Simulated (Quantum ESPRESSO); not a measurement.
Checking a run of Quantum ESPRESSO on the (001) slab of TaC (cut from a parent of space group no. 225; 8 atoms in the cell). The aim is a self-consistent single point with DFT, PBE, plane waves, GBRV 1.5 ultrasoft (PBE) pseudopotentials.

Cell that was meant: a = 3.1039 Å, b = 4.3896 Å, c = 20.7016 Å, α = 90.00°, β = 90.00°, γ = 135.00°.

Part of the input:

```fortran
  degauss = 0.0073499
/
&electrons
  conv_thr = 1.0d-1
  mixing_beta = 0.3
  mixing_mode = 'local-TF'
/
```

Output (repeated stretches shortened):

```
     Message from routine setup:
     using ibrav=0 with symmetry is DISCOURAGED, use correct ibrav instead
     G-vector sticks info
   [... lines left out ...]
        k(    2) = (   0.0000000   0.1250000   0.0000000), wk =   0.1250000
        k(    3) = (   0.0000000   0.2500000   0.0000000), wk =   0.1250000
   [... 12 lines left out ...]

     Dense  grid:   130131 G-vectors     FFT dimensions: (  36,  48, 225)

     Smooth grid:    46073 G-vectors     FFT dimensions: (  24,  36, 160)

     Initial potential from superposition of free atoms

     starting charge      67.9954, renormalised to      68.0000

     negative rho (up, down):  3.771E-01 0.000E+00
     Self-consistent Calculation

     iteration #  1     ecut=    40.00 Ry     beta= 0.30

     negative rho (up, down):  3.772E-01 0.000E+00

     total energy              =    -613.85780215 Ry
     estimated scf accuracy    <       3.33293789 Ry

     iteration #  2     ecut=    40.00 Ry     beta= 0.30

     negative rho (up, down):  3.812E-01 0.000E+00

     total energy              =    -613.33616651 Ry
     estimated scf accuracy    <       1.72203373 Ry

     iteration #  3     ecut=    40.00 Ry     beta= 0.30

     negative rho (up, down):  3.897E-01 0.000E+00

     total energy              =    -613.65146314 Ry
     estimated scf accuracy    <       0.22412971 Ry

     iteration #  4     ecut=    40.00 Ry     beta= 0.30

     negative rho (up, down):  4.147E-01 0.000E+00

     total energy              =    -613.65357951 Ry
     estimated scf accuracy    <       0.16542224 Ry

     iteration #  5     ecut=    40.00 Ry     beta= 0.30

     negative rho (up, down):  3.983E-01 0.000E+00
     End of self-consistent calculation

     the Fermi energy is     5.9837 ev

!    total energy              =    -613.60708512 Ry
     estimated scf accuracy    <       0.09146999 Ry
     smearing contrib. (-TS)   =      -0.00096652 Ry
     internal energy E=F+TS    =    -613.60611860 Ry

     convergence has been achieved in   5 iterations

     negative rho (up, down):  3.983E-01 0.000E+00

     Forces acting on atoms (cartesian axes, Ry/au):

     atom    1 type  1   force =     0.00000000    0.00000000   -0.03693406
     atom    2 type  1   force =     0.00000000   -0.00000000   -0.05526612
     atom    3 type  1   force =     0.00000000   -0.00000000    0.05526612
     atom    4 type  1   force =     0.00000000    0.00000000    0.03693406
   [... lines left out ...]
     Total force =     0.206347     Total SCF correction =     0.299160
   [... lines left out ...]

     negative rho (up, down):  3.983E-01 0.000E+00
          total   stress  (Ry/bohr**3)                   (kbar)     P=       18.66
   0.00012976  -0.00000000   0.00000000           19.09       -0.00        0.00
   0.00000000   0.00012976   0.00000000            0.00       19.09        0.00
   0.00000000   0.00000000   0.00012094            0.00        0.00       17.79

   JOB DONE.
```

Problem. Is anything amiss in this input, and did it matter?

Solution. The run is not sound. The fault is a convergence threshold that is too loose. A loop that stops early leaves an energy error of second order in the density error, but errors of first order in forces and stress. To fix it, tighten the threshold. The run converged in 5 iterations without an error; against the sound input the free energy goes up by 69.2 meV/atom and the largest force goes from 2.009 to 3.338 eV/Å. The full log also holds: “SCF correction compared to forces is large: reduce conv_thr to get better values”.

The sound input it was made from differs as follows (other fixes are possible):
```diff
-  conv_thr = 1.0d-1
+  conv_thr = 1.0d-10
```

With that input, the run converged in 33 iterations: free energy E − TS -8349.1035 eV; Fermi level (on the code's own zero) 7.04 eV; pressure averaged over the cell with its vacuum 0.64 GPa; largest force (vector length) 2.009 eV/Å (DFT, PBE, plane waves, GBRV 1.5 ultrasoft (PBE) pseudopotentials).

On the sound input: the starting cell comes from a database of computed structures (which also holds hypothetical and non-ambient phases and stackings), without a prior relaxation at this level. The slab is cut from that crystal, and its faces are unrelaxed. Its lattice was rescaled in the plane by a random factor within 2.5 % of one. Spin polarisation is off. Forces in this geometry exceed 1 eV/Å.
